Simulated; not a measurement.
A structure of (SrTe)1/(PbTe)15 rock salt (001) superlattice on PbTe off equilibrium:

```xyz
32
Lattice="4.6453 0.0000 0.0000 0.0000 4.6453 0.0000 0.0000 0.0000 52.6858" Properties=species:S:1:pos:R:3 pbc="T T T"
Sr     0.0000     0.0000     0.0000
Te     2.3226     2.3226     0.0000
Pb     2.3226     2.3226     3.3524
Te     0.0000     0.0000     3.3524
Pb     0.0000     0.0000     6.6368
Te     2.3226     2.3226     6.6368
Pb     2.3226     2.3226     9.9211
Te     0.0000     0.0000     9.9211
Pb     0.0000     0.0000    13.2055
Te     2.3226     2.3226    13.2055
Pb     2.3226     2.3226    16.4898
Te     0.0000     0.0000    16.4898
Pb     0.0000     0.0000    19.7742
Te     2.3226     2.3226    19.7742
Pb     2.3226     2.3226    23.0585
Te     0.0000     0.0000    23.0585
Pb     0.0000     0.0000    26.3429
Te     2.3226     2.3226    26.3429
Pb     2.3226     2.3226    29.6272
Te     0.0000     0.0000    29.6272
Pb     0.0000     0.0000    32.9116
Te     2.3226     2.3226    32.9116
Pb     2.3226     2.3226    36.1959
Te     0.0000     0.0000    36.1959
Pb     0.0000     0.0000    39.4803
Te     2.3226     2.3226    39.4803
Pb     2.3226     2.3226    42.7646
Te     0.0000     0.0000    42.7646
Pb     0.0000     0.0000    46.0490
Te     2.3226     2.3226    46.0490
Pb     2.3226     2.3226    49.3333
Te     0.0000     0.0000    49.3333
```

All values below come from PBE (plane waves to 420 eV, PAW). Scalar-relativistic, without spin–orbit coupling. Its k-point mesh 7×7×1, Fermi–Dirac width 0.01 eV.

Task: What forces act on the atoms (eV/Å, in the order given), and what is the pressure?

Result: 
```tsv
atom	Fx	Fy	Fz
Sr1	0.000	0.000	0.000
Te2	0.000	0.000	0.000
Pb3	0.000	0.000	-0.035
Te4	0.000	0.000	0.057
Pb5	0.000	0.000	-0.012
Te6	0.000	0.000	-0.035
Pb7	0.000	0.000	0.013
Te8	0.000	0.000	0.005
Pb9	0.000	0.000	0.000
Te10	0.000	0.000	-0.002
Pb11	0.000	0.000	0.001
Te12	0.000	0.000	0.001
Pb13	0.000	0.000	0.000
Te14	0.000	0.000	-0.001
Pb15	0.000	0.000	0.000
Te16	0.000	0.000	0.001
Pb17	0.000	0.000	0.000
Te18	0.000	0.000	0.000
Pb19	0.000	0.000	0.000
Te20	0.000	0.000	-0.001
Pb21	0.000	0.000	0.000
Te22	0.000	0.000	0.001
Pb23	0.000	0.000	-0.001
Te24	0.000	0.000	-0.001
Pb25	0.000	0.000	0.000
Te26	0.000	0.000	0.002
Pb27	0.000	0.000	-0.013
Te28	0.000	0.000	-0.005
Pb29	0.000	0.000	0.012
Te30	0.000	0.000	0.035
Pb31	0.000	0.000	0.035
Te32	0.000	0.000	-0.057
```

Pressure: 0.09 GPa.
